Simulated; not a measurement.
Defect: interstitial H in orthorhombic SrSnO3, charge state +1. Method: PBE, PAW (plane waves to 420 eV).

Settings: 80 host sites, the relaxed PBE lattice, one k-point at (0.250, 0.250, 0.250), smearing 0.01 eV, spin-restricted, no image-charge correction. Static, classical nuclei. The charge state is imposed; whether it is stable for some Fermi level was not computed. Sites that were not tried may lie lower.

Barriers: single points on a 2×2×2 k-point mesh shifted by half a step at the bands' geometries.

The step: several atoms move together, H the farthest; the atom moves 2.15 Å along (-0.37, 0.00, 0.04) of the unit cell; the moving atom starts with neighbours O at 0.99, O at 2.02 Å and ends with O at 1.00, O at 1.97 Å.

Task: What migration barrier of this step does PBE, PAW give?

Result: 0.59 eV forward and 0.53 eV backward. At the saddle the moving atom has neighbours O at 0.96; Sr at 2.19 Å. The saddle point's order was not checked, and it lies on a symmetry element of the cell, where a band can be held.
